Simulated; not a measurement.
For TiTeS (P3m1, No. 156, 3 atoms in the cell; start mp-1216680), LDA (plane waves, PAW) gives:

lattice constant a: 3.479 Å
c axis length: 6.080 Å
cohesive energy: 5.62 eV/atom

### Question
What does r²SCAN+rVV10 (PAW) give for the same quantities?

### Answer

- lattice constant a: 3.584 Å (grows by 3.0 %)
- lattice parameter c: 6.315 Å (grows by 3.9 %)
- cohesive energy: 4.69 eV/atom (falls by 0.93 eV/atom)

Changes are worked out from the printed values. Cohesive energies at both levels are against free atoms, with Ti run with four unpaired electrons; the real Ti atom's ground state has two.

Unless a cell is named, each level is at its own relaxed cell (LDA 21.24, r²SCAN+rVV10 23.42 Å³/atom).

Levels without +SOC leave out spin–orbit coupling, which shifts energies and cells of such heavy elements.

Caveats: the relaxation could not lower the start's symmetry, so the cell can be a saddle point above a distorted one (LDA, r²SCAN+rVV10). The program's density-functional and Hartree–Fock values are scalar-relativistic unless marked +SOC, with PAW data made under PBE.

A start named mp-… is a Materials Project structure, which need not be a measured phase.
